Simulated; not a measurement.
PbI2 (P6₃mc, No. 186)

Calculation: PBE-D3(BJ) (PAW).

Cell: relaxed at this level.

```yaml
interlayer_binding_energy: 12.4 meV/Å²
layer_repeat_distance: 7.013 Å
```

Note: a polar monolayer was run without dipole correction.

Spin–orbit coupling is not included; it can shift volumes and moduli of such heavy elements.

The computed numbers hold no vibrational or temperature effects.
